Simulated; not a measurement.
# PbO2: response to strain

Start from PbO₂ in the rutile structure (space group P4_2/mnm, No. 136).

```yaml
crystal:
  lattice:
    - [4.99830, 0.00000, 0.00000]
    - [0.00000, 4.99830, 0.00000]
    - [0.00000, 0.00000, 3.41149]
  atoms:
    - { symbol: Pb, position: [0.00000, 0.00000, 0.00000] }
    - { symbol: Pb, position: [0.50000, 0.50000, 0.50000] }
    - { symbol: O, position: [0.30762, 0.30762, 0.00000] }
    - { symbol: O, position: [0.80762, 0.19238, 0.50000] }
    - { symbol: O, position: [0.19238, 0.80762, 0.50000] }
    - { symbol: O, position: [0.69238, 0.69238, 0.00000] }
```

Cartesian axes are those of the cell as printed.

Strains are applied to the cell and any free atomic positions relax; under biaxial strain the out-of-plane vector relaxes too.

Method: plane-wave PAW DFT at the PBEsol level (unnamed code 420 eV), spin-orbit coupling left out.

Notes on the quantities. pressure: mean of the normal stresses, compression positive.

```csv
case,shortest interatomic distance,pressure
base,2.174 Å,0.0 GPa
"biaxial strain +0.60 %, plane normal [001], relaxed out of plane",2.180 Å,-0.6 GPa
"biaxial strain +1.20 %, plane normal [001], relaxed out of plane",2.178 Å,-1.2 GPa
"biaxial strain +1.80 %, plane normal [001], relaxed out of plane",2.176 Å,-1.7 GPa
"biaxial strain +2.40 %, plane normal [001], relaxed out of plane",2.175 Å,-2.3 GPa
"biaxial strain +3.00 %, plane normal [001], relaxed out of plane",2.173 Å,[?]
```

Question: Some entries are withheld; estimate them.

Answer: 
- biaxial strain +3.00 %, plane normal [001], relaxed out of plane, pressure: -2.8 GPa

A case with no gap was solved on a k-mesh chosen for an insulator, which is coarse for it. No phonon test of stability was made. All final runs are without spin polarisation.
